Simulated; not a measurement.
Results of PBEsol (PAW) for CdS (model structure, within 0.1 Å of Fm-3m, No. 225, 4 atoms in the cell).

Settings: plane-wave cutoff 500 eV, 10×10×6 k mesh (along the axes of the cell as run), Fermi–Dirac smearing 0.05 eV, scalar-relativistic PAW data made under PBE.

Cell (relaxed at this level):

```xyz
4
Lattice="3.2953 -1.9095 -0.2485 3.2953 1.9095 -0.2485 -1.7328 0.0000 6.3799" Properties=species:S:1:pos:R:3 pbc="T T T"
Cd     1.6477     0.9548    -0.1243
Cd     0.7813    -0.9548     3.0657
S      2.8621    -0.9155     1.3465
S      1.9957     0.9155     4.5364
```

### Question
Predict the band gap.

### Answer

* **band gap**: 0.21 eV (on the SCF k mesh)

Spin–orbit coupling is not included.

It cost very roughly 4 core-minutes of CPU time.

A model structure was made by putting elements into a prototype or built by hand; it is no filed structure, need not be a known phase, and can be a saddle point held by its symmetry.
